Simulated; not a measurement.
InBi: response to strain

Start from InBi (space group P4/nmm, No. 129; a = 4.9221 Å, c = 4.8601 Å; relaxed with 0.1 eV smearing). Axes: x, y, z lie along a, b, c of the conventional cell.

Strains are applied to the cell and any free atomic positions relax; under biaxial strain the out-of-plane vector relaxes too.

Level of theory: plane-wave PAW DFT at the PBE-D3(BJ) level (unnamed code 420 eV), no spin-orbit coupling, earlier PAW set.

Notes on the quantities. energy relative to the base: free energy F.

```csv
variant,energy relative to the base,volume per atom
base,0 meV/atom,29.44 Å³
"biaxial strain −3.27 %, plane normal [001], relaxed out of plane",+9.7 meV/atom,29.11 Å³
"biaxial strain +0.83 %, plane normal [001], relaxed out of plane",+0.6 meV/atom,29.54 Å³
"biaxial strain +1.21 %, plane normal [001], relaxed out of plane",+1.3 meV/atom,29.58 Å³
"biaxial strain +3.82 %, plane normal [001], relaxed out of plane",+12 meV/atom,29.81 Å³
isotropic strain −2.69 %,___,27.12 Å³
isotropic strain +2.04 %,+13 meV/atom,31.28 Å³
isotropic strain +2.42 %,+18 meV/atom,31.63 Å³
uniaxial strain ε_zz = +4.77 %,+7.9 meV/atom,30.84 Å³
tensor shear ε_xy = +0.71 %,+0.4 meV/atom,29.44 Å³
```

Q: Complete the table.

A: 
- isotropic strain −2.69 %, energy relative to the base: +28 meV/atom

No phonon test of stability was made.
